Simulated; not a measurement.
Consider the following.

Host crystal: hexagonal WC, a metal or without a clear band gap (PBE).

End structure of C on the 1x1 (0001) surface of hexagonal WC (cut with top plane W), one in a 2x1 cell, started at the site 'bridge W-W (span 2.9 Å)':

```xyz
15
Lattice="5.8441 0.0000 0.0000 -1.4610 2.5306 0.0000 0.0000 0.0000 28.0000" Properties=species:S:1:pos:R:3 pbc="T T T"
W      0.0000     0.0000     9.7753
W      2.9221     0.0000     9.7753
C      1.4610     0.8435    11.1335
C      4.3831     0.8435    11.1335
W      0.0000     0.0000    12.5749
W      2.9221     0.0000    12.5749
C      1.4600     0.8429    13.9932
C      4.3792     0.8413    13.9931
W     -0.0066    -0.0038    15.4285
W      2.9213    -0.0004    15.4271
C      1.4558     0.8405    16.8304
C      4.4029     0.8549    16.8434
W     -0.0184    -0.0106    18.2512
W      2.9250     0.0017    18.2990
C      1.3693     0.7905    19.4077
```

Model: 15-atom slab, 8.4 Å thick at the start under the adsorbate (thin: gaps and levels are the slab's own), 6x12x1 mesh, Fermi-Dirac 0.1 eV, dipole correction, 6 atoms held, the rest relaxed; symmetry of the start imposed; no spin, no spin-orbit, no U, no dispersion correction. At the end it is bonded to 3 W. In PBE it is, or lies within 0.03 eV of, the lowest of the starts that converged.

A negative adsorption energy means that the adsorbate is more stable on the surface than in its reference.

Problem. Give the change of the work function at the level the program with PBE.

Solution. 1.00 eV

Problem. Predict the change of the step from the bottom to the top vacuum level, against the clean slab from PBE.

Solution. 0.98 eV

Problem. Predict the work function of the top face from PBE.

Solution. 5.90 eV

Problem. What is the computed adsorption energy against an atom of graphite (PBE)?

Solution. 0.66 eV
